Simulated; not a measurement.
F interstitial in rock-salt MgO (start: void with 4Mg4O nearest; 64-site cell, 2×2×2 shifted sampling). Calculation: PBE, PAW (plane waves to 420 eV). Total energies of the localised charge states, counted from that of charge +1, and their image corrections (point charge with alignment); the host's valence-band maximum lies at 7.775 eV on the cells' energy zero and its gap is 4.46 eV.

```tsv
charge	moment (μB)	E − E(first) (eV)	correction (eV)
+1	not spin-polarised	0.000	0.338
0	1.0	8.291	0.000
−1	not spin-polarised	17.429	0.030
```

Question: Derive the transition levels above the valence-band maximum and say which of them are thermodynamic.

Answer: A level is the Fermi energy at which two charges have equal formation energy: ε(q/q′) = [E(q′) + corr(q′) − E(q) − corr(q)] / (q − q′) − E_VBM.
ε(+1/0) = [(8.291 + 0.000) − (0.000 + 0.338)] / 1 − 7.775 = 0.18 eV
ε(0/−1) = [(17.429 + 0.030) − (8.291 + 0.000)] / 1 − 7.775 = 1.39 eV
Thermodynamic levels at least 0.1 eV inside the gap: (+1/0) at 0.18 eV; (0/−1) at 1.39 eV. They hold to tenths of an eV in this cell. Only the charges listed were compared. The geometries come from one start. Flagged in the runs: a doubtful potential alignment, a strain field that reaches the edge of the cell.
